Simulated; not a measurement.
## A self-consistent single point of LaTiGe (P4/nmm, 6 atoms in the cell) with the unnamed code

Computed with PBEsol, PAW files made with PBE (plane waves; the unnamed code).

Input:

Unnamed-code input:
```yaml
crystal:
  lattice:
    - [4.25050800, 0.00000000, 0.00000000]
    - [0.00000000, 4.25050800, 0.00000000]
    - [0.00000000, 0.00000000, 8.46259900]
  atoms:
    - { symbol: La, position: [0.00000000, 0.50000000, 0.34988000] }
    - { symbol: La, position: [0.50000000, 0.00000000, 0.65012000] }
    - { symbol: Ti, position: [0.50000000, 0.50000000, 0.00000000], spin: 1.0 }
    - { symbol: Ti, position: [0.00000000, 0.00000000, 0.00000000], spin: 1.0 }
    - { symbol: Ge, position: [0.50000000, 0.00000000, 0.21227000] }
    - { symbol: Ge, position: [0.00000000, 0.50000000, 0.78773000] }
basis:
  ecutwfc: 30.9 Ry
kpoints:
  mp_grid: { grid: [6, 6, 3] }
hamiltonian:
  xc: pbesol
  pseudopotentials: { paw: { folder: ./paw }, kind: paw }
magnetization:
  spin_polarized: true
scf:
  occupations: { method: methfessel_paxton, width: 0.0147 Ry }
output:
  forces: true
  eigenvalues: true
  stress: true
```

The program printed (abridged):

```
WARN dft: RAYON_NUM_THREADS=1 ignored (pool sized by the plan → 1); use --threads N
Pseudopotentials: kind: paw
Pseudopotential: La, paw, valence charge 11
Pseudopotential: Ti, paw, valence charge 12
Pseudopotential: Ge, paw, valence charge 14
Crystal: 6 atoms, lattice volume = 152.892 Å³
Basis set: ecut = 420.4159175005146 eV, 2989 PW (Γ), exchange–correlation on 60×60×120 points (8 copies of the dense FFT grid, shifted against one another)
Bands: 46, of which v1, the nominal top of the filled ones, is band 37 counted from 1 (36 counted from 0)
Symmetry: 16 space group operations
Space group: P4/nmm (ITA 129), of the structure as read, at distance tolerance 5.3e-5 Å
Magnetic group: BNS 129.411 (UNI 1071), of the structure as read, at distance tolerance 5.3e-5 Å
k-points: 20 of 108
PAW frozen core: La, regenerated for the run's functional, and the local potential with it
PAW frozen core: Ti, regenerated for the run's functional, and the local potential with it
PAW frozen core: Ge, regenerated for the run's functional, and the local potential with it
Initial density: superposition of atomic densities (chi_scale 0.1, normalization cell, long waves kept (reshape's long-wave potential 0.20 eV rms))
Starting moments: Σ|m| = 2 μB on 2 of 6 sites
Initial wavefunctions: pseudopotential atomic-orbital guess
Eigensolver: davidson
Functional: x = pbesol(κ = 0.804, μ = 0.12345679012345678), c = pbesol(β = 0.046)
SCF iter   1: F=—  HF=-25783.564545 eV  |F-HF|=—  |Δ(HF+E_count)|=         —  Δρ=4.80e-2 (↑4.80e-2 ↓2.24e-2)  dr2=2.94e1  dr2_m=3.95e-1  M=0.941 μB ∫|m|=1.032 μB  β_m=0.30  ethr=3.10e-3  ⟨swp⟩=5.0  Hψ=6386  notcnv=0
Mixer restart at iter 1: flushing history
all-band conjugate gradients solve this SCF's bands
preconditioner: auto → Kerker (q_TF=auto, 2.417 Å⁻¹)
spin=Collinear: Kerker preconditioning applied to the charge; magnetization (m = ρ↑ − ρ↓) channel mixes plain (no charge-response kernel on spin).
SCF iter   2: F=—  HF=-25781.712881 eV  |F-HF|=—  |Δ(HF+E_count)|=    1.85e0  Δρ=2.45e-2 (↑2.45e-2 ↓1.35e-2)  dr2=6.63e0  dr2_m=2.06e-1  M=0.714 μB ∫|m|=0.919 μB  β_m=0.42  ethr=3.10e-3  ⟨swp⟩=8.3  Hψ=7083  notcnv=0  defer=33
   [... lines left out ...]
SCF iter  23: F=—  HF=-25781.098946 eV  |F-HF|=—  |Δ(HF+E_count)|=   8.63e-6  S|Δr|=    0.00e0  Δρ=8.84e-6 (↑8.84e-6 ↓5.10e-6)  dr2=7.64e-7  dr2_m=3.80e-8  M=0.615 μB ∫|m|=1.625 μB  β_m=0.72  ethr=7.41e-9  ⟨swp⟩=3.1  Hψ=3372  notcnv=0  defer=62
SCF iter  24: F=—  HF=-25781.098946 eV  |F-HF|=—  |Δ(HF+E_count)|=   3.30e-7  S|Δr|=    0.00e0  Δρ=8.19e-6 (↑8.19e-6 ↓4.40e-6)  dr2=5.30e-7  dr2_m=3.25e-8  M=0.602 μB ∫|m|=1.643 μB  β_m=0.82  ethr=1.03e-9  ⟨swp⟩=3.8  Hψ=3832  notcnv=0  defer=62
SCF iter  25: F=—  HF=-25781.098947 eV  |F-HF|=—  |Δ(HF+E_count)|=   1.29e-6  S|Δr|=    0.00e0  Δρ=3.36e-6 (↑3.36e-6 ↓1.84e-6)  dr2=9.74e-8  dr2_m=5.23e-9  M=0.606 μB ∫|m|=1.637 μB  β_m=0.72  ethr=1.35e-10  ⟨swp⟩=19.0  Hψ=13395  notcnv=0
SCF iter  26: F=-25781.098947 eV  HF=-25781.098947 eV  |F-HF|=3.37e-9  |Δ(HF+E_count)|=   2.29e-7  S|Δr|=    0.00e0  Δρ=7.53e-7 (↑7.53e-7 ↓4.34e-7)  dr2=5.60e-9  dr2_m=2.39e-10  M=0.608 μB ∫|m|=1.635 μB  ethr=1.32e-10  ⟨swp⟩=7.1  Hψ=7498  notcnv=0
SCF 1 converged in 26 iterations: F = -25781.098947 eV  dr2 = 5.60e-9
Stability not checked (fill_not_monotonic)
SCF converged after 26 iterations
Magnetization: 0.6081 μB (37.3040 up, 36.6960 down)
Absolute magnetization: 1.6353 μB (∫|ρ↑−ρ↓|, with the PAW one-centre terms)
Spin contamination: 0.3788 ħ² per cell (⟨S²⟩ above its minimum at these occupations)
Per-site moments (μB): [-0.0906, -0.0906, 0.4265, 0.4265, -0.0036, -0.0036]
Free energy (F): -25781.098947 eV
Harris-Foulkes:  -25781.098947 eV  (|F-HF|=3.37e-9)
Internal energy: -25781.109368 eV  (E = F + TS)
E sigma→0 (E₀):  -25781.101553 eV
Entropy (-TS):   0.010420 eV (1.737 meV/atom)
Fermi energy:    10.557404 eV
--- Per-component energies (eV) ---
  E_band       = -696.397239
  E_kinetic    = 1108.692321
  E_local      = -8100.262534  (includes V_loc(G=0)·N_el)
  E_nonlocal   = 739.364052
  E_hartree    = 3668.607806
  E_xc         = -652.678614
  E_vxc        = -704.766820  (∫ρ·V_xc dr)
  E_paw        = -16635.458405  (= ΣΔE_a)
  E_vpaw       = -1076.644000  (= ΣTr[D̂ρ^β])
  E_aug_tail   = -0.000132  (compensation charges beyond the density's cutoff)
  E_ewald      = -5911.826578
  E_core_change = 2.452717  (= ΣΔE_core)
  E_smearing   = 0.010420  (= −TS)
  E_closure    = 0.000000  (closes the sum)
  Σ components = -25781.098947   (vs F -25781.098947, Δ=0.00e0)
--- Forces (eV/Å), atoms counted from 1 ---
  atom   1  La    -0.00000000     0.00000000    -0.63474782
  atom   2  La     0.00000000     0.00000000     0.63474782
  atom   3  Ti    -0.00000000     0.00000000    -0.00000000
  atom   4  Ti     0.00000000     0.00000000     0.00000000
  atom   5  Ge     0.00000000     0.00000000    -0.18282860
  atom   6  Ge    -0.00000000     0.00000000     0.18282860
  max |Σ_I F_I| component: 0.00e0 eV/Å
--- Stress (GPa, compression-positive) ---
       -7.965975      -0.000000       0.000000
       -0.000000      -7.965975      -0.000000
        0.000000      -0.000000      -8.454538
  P = ⅓ Tr σ = -8.1288 GPa (-81.288 kbar)
  The stress holds the Pulay correction. Without it, at fixed plane waves, as pw.x and ABINIT print it: P = -8.1424 GPa
--- Band table (eV; the first three rows and the last of 40) ---
  k-point 0 ↑: bands = ["-46.3460", "-46.2909", "-22.7698", "-22.7698", "-22.7410", "-22.6793", "-22.5385", "-22.5385", "-22.0968", "-22.0197", "-12.9711", "-12.9711", "-12.9701", "-12.9701", "-12.9618", "-12.9611", "-12.9610", "-12.9587", [...]
  k-point 1 ↑: bands = ["-46.3460", "-46.2909", "-22.7698", "-22.7698", "-22.7412", "-22.6793", "-22.5385", "-22.5385", "-22.0943", "-22.0221", "-12.9712", "-12.9712", "-12.9700", "-12.9700", "-12.9618", "-12.9611", "-12.9610", "-12.9587", [...]
  k-point 2 ↑: bands = ["-46.3423", "-46.2946", "-22.7562", "-22.7545", "-22.7365", "-22.6831", "-22.5560", "-22.5542", "-22.0880", "-22.0212", "-12.9711", "-12.9709", "-12.9702", "-12.9701", "-12.9615", "-12.9610", "-12.9602", "-12.9591", [...]
  k-point 19 ↓: bands = ["-45.9289", "-45.9289", "-22.4010", "-22.4010", "-22.3333", "-22.3333", "-22.1154", "-22.1154", "-22.0760", "-22.0760", "-12.9732", "-12.9732", "-12.9711", "-12.9711", "-12.9613", "-12.9613", "-12.9585", "-12.9585", [...]
```

The run converged in 26 iterations.

The starting cell comes from a database of computed structures (which also holds hypothetical and non-ambient phases and stackings), without a prior relaxation at this level. Its lattice was rescaled by a random factor within 2.5 % of one. The magnetic order is the one reached from the typed start; others were not searched systematically. With a pressure of about -8 GPa the cell is away from its equilibrium volume at this level. The unnamed code's pressure includes its estimate of the finite-basis (Pulay) stress.

Cost on one core of a shared machine: roughly 50 s.
